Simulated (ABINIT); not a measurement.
```yaml
crystal:
  lattice:
    - [5.77187, 0.00000, 0.00000]
    - [0.00000, 5.77187, 0.00000]
    - [0.00000, 0.00000, 5.77187]
  atoms:
    - { symbol: K, position: [0.00000, 0.50000, 0.50000] }
    - { symbol: K, position: [0.50000, 0.00000, 0.50000] }
    - { symbol: K, position: [0.50000, 0.50000, 0.00000] }
    - { symbol: Al, position: [0.00000, 0.00000, 0.00000] }
```

Method of the run: PBEsol, norm-conserving pseudopotentials (PseudoDojo nc-sr-04 PBEsol standard) (plane waves; ABINIT).

The set-up and first iterations of an ABINIT log for K3Al (Pm-3m, 4 atoms in the cell):

```
 DATASET    1 : space group Pm -3 m (#221); Bravais cP (primitive cubic)

 DATASET    2 : space group Pm -3 m (#221); Bravais cP (primitive cubic)

 -outvars: echo values of preprocessed input variables --------
            acell      1.0907253575E+01  1.0907253575E+01  1.0907253575E+01 Bohr
             ecut      3.70065707E+01 Hartree
           enunit           2
           getden1          0
           getden2          1
             iscf1          7
             iscf2         -2
              ixc     -116133
           jdtset        1    2
           kptopt1          1
           kptopt2         -5
         kptrlatt        5    0    0      0    5    0      0    0    5
          kptrlen1     5.45362679E+01
          kptrlen2     3.00000000E+01
            natom           4
            nband1         21
            nband2         25
           nbdbuf1          0
           nbdbuf2          2
           ndtset           2
   [... lines left out ...]
            typat      1  1  1  2
             xred      0.0000000000E+00  5.0000000000E-01  5.0000000000E-01
                       5.0000000000E-01  0.0000000000E+00  5.0000000000E-01
                       5.0000000000E-01  5.0000000000E-01  0.0000000000E+00
                       0.0000000000E+00  0.0000000000E+00  0.0000000000E+00
            znucl       19.00000   13.00000

== DATASET  1 ==================================================================

 Real(R)+Recip(G) space primitive vectors, cartesian coordinates (Bohr,Bohr^-1):
 R(1)= 10.9072536  0.0000000  0.0000000  G(1)=  0.0916821  0.0000000  0.0000000
 R(2)=  0.0000000 10.9072536  0.0000000  G(2)=  0.0000000  0.0916821  0.0000000
 R(3)=  0.0000000  0.0000000 10.9072536  G(3)=  0.0000000  0.0000000  0.0916821
 Unit cell volume ucvol=  1.2976161E+03 bohr^3
 Angles (23,13,12)=  9.00000000E+01  9.00000000E+01  9.00000000E+01 degrees

 getcut: wavevector=  0.0000  0.0000  0.0000  ngfft=  60  60  60
         ecut(hartree)=     37.007   => boxcut(ratio)=   2.00878

12 -116133 2 -1 2250                          pspcod,pspxc,lmax,lloc,mmax
     nproj     2     2     2

12 -116133 2 -1 1876                          pspcod,pspxc,lmax,lloc,mmax
     nproj     2     2     2

   7.69791865E+02                                ecore*ucvol(ha*bohr**3)

_setup2: Arith. and geom. avg. npw (full set) are   13948.200   13948.188
--- !BeginCycle
solver: {iscf: 7, nstep: 100, nline: 4, wfoptalg: 0, }
tolerances: {toldfe: 1.00E-09, }
...

     iter   Etot(hartree)      deltaE(h)  residm     vres2
 ETOT  1  -92.200454817162    -9.220E+01 5.215E-02 1.984E+02
 ETOT  2  -92.260506985882    -6.005E-02 2.737E-03 8.029E+00
 ETOT  3  -92.261034502010    -5.275E-04 1.259E-03 1.362E+00
 ETOT  4  -92.261125840000    -9.134E-05 4.056E-04 2.108E-01
 ETOT  5  -92.261143114707    -1.727E-05 4.332E-04 1.288E-02
```

Task: How does the run end?

Result: The self-consistent stage converges in 10 steps. The band-structure stage after it, at fixed density, stops at its limit of 100 iterations with a largest residual of 1.032E-12, just above the threshold of 1E-12. It is flagged as unconverged, but the miss is so slight that the bands are usable. The log goes on:

```
 ETOT  6  -92.261144223343    -1.109E-06 2.122E-04 3.451E-04
 ETOT  7  -92.261144246772    -2.343E-08 2.183E-04 1.966E-05
 ETOT  8  -92.261144248332    -1.560E-09 1.349E-04 5.903E-07
 ETOT  9  -92.261144248406    -7.368E-11 1.252E-04 1.386E-08
 ETOT 10  -92.261144248403     2.956E-12 7.447E-05 2.448E-09
 At SCF step   10, etot is converged :
  for the second time, diff in etot=  2.956E-12 < toldfe=  1.000E-09

 Cartesian components of stress tensor (hartree/bohr^3)
  sigma(1 1)=  1.39543878E-05  sigma(3 2)=  0.00000000E+00
  sigma(2 2)=  1.39543878E-05  sigma(3 1)=  0.00000000E+00
  sigma(3 3)=  1.39543878E-05  sigma(2 1)=  0.00000000E+00

 ----iterations are completed or convergence reached----

 reduced coordinates (array xred) for    4 atoms
       0.000000000000      0.500000000000      0.500000000000
       0.500000000000      0.000000000000      0.500000000000
       0.500000000000      0.500000000000      0.000000000000
       0.000000000000      0.000000000000      0.000000000000
 cartesian forces (eV/Angstrom) at end:
    1     -0.00000000000000    -0.00000000000000    -0.00000000000000
    2     -0.00000000000000    -0.00000000000000    -0.00000000000000
    3     -0.00000000000000    -0.00000000000000    -0.00000000000000
   [... lines left out ...]
 Fermi (or HOMO) energy (hartree) =   0.08539   Average Vxc (hartree)=  -0.25106
 Fermi (or HOMO) energy (eV) =   2.32344   Average Vxc (eV)=  -6.83178
total_energy        : -9.22611442484026E+01
-Cartesian components of stress tensor (GPa)         [Pressure= -4.1055E-01 GPa]
 Unit cell volume ucvol=  1.2976161E+03 bohr^3
   [... lines left out ...]

 scprqt:  WARNING -
  nstep=  100 was not enough non-SCF iterations to converge;
  maximum residual=  1.032E-12 exceeds tolwfr=  1.000E-12

 ----iterations are completed or convergence reached----

 reduced coordinates (array xred) for    4 atoms
       0.000000000000      0.500000000000      0.500000000000
       0.500000000000      0.000000000000      0.500000000000
       0.500000000000      0.500000000000      0.000000000000
       0.000000000000      0.000000000000      0.000000000000

 Calculation completed.
```

The starting cell comes from a database of computed structures (which also holds hypothetical and non-ambient phases and stackings), without a prior relaxation at this level.

The run was DFT, PBEsol, plane waves, norm-conserving pseudopotentials (PseudoDojo nc-sr-04 PBEsol standard). Main settings of its input:

| key | value |
|---|---|
| pseudos | [K.upf, Al.upf] |
| ecut | 1007 eV |
| ixc | -116133 |
| occopt | 3 |
| tsmear | 0.05 eV |
| ngkpt | 5 5 5 |
| nshiftk | 1 |
| shiftk | 0 0 0 |
| potentials | PseudoDojo nc-sr-04 PBEsol standard |
| nband | 21 |
| kptopt | 1 |
| nstep | 100 |
